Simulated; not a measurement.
Abridged output:

```
Relaxation: its limit of steps is 50 (relax.max_steps)
Pseudopotential: Zn, paw, valence charge 12
Pseudopotential: Au, paw, valence charge 19
Crystal: 2 atoms, lattice volume = 30.955 Å³
Basis set: ecut = 420 eV, 619 PW (Γ), exchange–correlation on 48×48×48 points (8 copies of the dense FFT grid, shifted against one another)
Bands: 20, of which v1, the nominal top of the filled ones, is band 16 counted from 1 (15 counted from 0)
Symmetry: 16 space group operations
k-points: 550 of 5832
Functional: x = pbesol(κ = 0.804, μ = 0.12345679012345678), c = pbesol(β = 0.046)
SCF iter   1: F=—  HF=-16288.460166 eV  |F-HF|=—  |Δ(HF+E_count)|=         —  Δρ=4.94e-3  dr2=4.52e-3  ethr=1.77e-3  ⟨swp⟩=5.1  Hψ=46019  notcnv=0
SCF iter   2: F=—  HF=-16288.459958 eV  |F-HF|=—  |Δ(HF+E_count)|=   2.09e-4  Δρ=1.42e-3  dr2=4.41e-4  ethr=1.46e-5  ⟨swp⟩=2.1  Hψ=21308  notcnv=0
SCF 1 converged in 6 iterations: F = -16288.459722 eV  dr2 = 1.17e-8
relax step   1: F+E_penalty+E_count = -16288.45972231 eV  Δ(F+E_penalty+E_count) = +0.000e0 eV  max|allowed force component| = 1.381e-30 eV/Å  Δτ_max = 0.0000 Å  P = -1.482 GPa  Ω = 30.955 Å³  fix = [a, b, gamma]  reactions: a -1.510, b -1.510 GPa  (6 SCF iters, dr2 threshold 1.00e-7 eV, accepted)
[... steps on the carried basis left out ...]
relax step   3: F+E_penalty+E_count = -16288.46123285 eV  Δ(F+E_penalty+E_count) = +1.543e-6 eV  max|allowed force component| = 1.893e-29 eV/Å  Δτ_max = 0.0000 Å  P = -0.145 GPa  Ω = 30.657 Å³  energy of the carried Pulay correction = +1.629e-4 eV  fix = [a, b, gamma]  reactions: a -0.217, b -0.217 GPa  (4 SCF iters, dr2 threshold 5.28e-10 eV, accepted)
Crystal: 2 atoms, lattice volume = 30.657 Å³
SCF iter   1: F=—  HF=-16288.461063 eV  |F-HF|=—  |Δ(HF+E_count)|=         —  Δρ=2.45e-5  dr2=3.84e-8  ethr=2.37e-8  ⟨swp⟩=3.1  Hψ=78727  notcnv=0
SCF iter   2: F=—  HF=-16288.461066 eV  |F-HF|=—  |Δ(HF+E_count)|=   2.99e-6  Δρ=2.42e-5  dr2=7.67e-8  ethr=1.24e-10  ⟨swp⟩=2.0  Hψ=18071  notcnv=0
SCF 4 converged in 6 iterations: F = -16288.461066 eV  dr2 = 5.82e-13
SCF converged after 6 iterations
Free energy (F): -16288.461066 eV
Internal energy: -16288.445622 eV  (E = F + TS)
E sigma→0 (E₀):  -16288.453344 eV
Entropy (-TS):   -0.015444 eV (-7.722 meV/atom)
Fermi energy:    17.273272 eV
--- Forces (eV/Å), atoms counted from 1 ---
  atom   1  Zn     0.00000000     0.00000000     0.00000000
  atom   2  Au    -0.00000000     0.00000000     0.00000000
--- Stress (GPa, compression-positive) ---
       -0.215424       0.000000       0.000000
        0.000000      -0.215424       0.000000
        0.000000       0.000000       0.001067
  P = ⅓ Tr σ = -0.1433 GPa (-1.433 kbar)
--- Relaxed structure (3 steps of the walk, 3 accepted, 1 SCFs on fresh bases) ---
  cell:  # Å, volume = 30.6570 Å³
    - [3.1511488114, 0.0, 0.0]
    - [0.0, 3.1511488114, 0.0]
    - [0.0, 0.0, 3.0873911340719022]
  atoms:
    - { symbol: Zn, position: [0.49999999999999994, 0.49999999999999994, 0.49999999999999994] }
    - { symbol: Au, position: [4.774870559695604e-37, -6.948351161920395e-48, 0.0] }
```

Task: What was computed, and what are the main results?

Result: ZnAu, 2 atoms in the cell, with PBEsol (plane waves to 420 eV, PAW, no spin-orbit coupling). The last SCF converged to F = -16288.461066 eV, or -8144.2305 eV per atom, at a pressure of -0.14 GPa. The total energy compares only with runs of the same code, potentials and settings.

The cells carry an imposed strain or load. Stability against distortions was not tested. The cell was made from ZnAu in the CsCl type structure (space group Pm-3m, No. 221) by this change: biaxial strain +0.72 %, plane normal [001], relaxed out of plane.

Keys are those of the program.
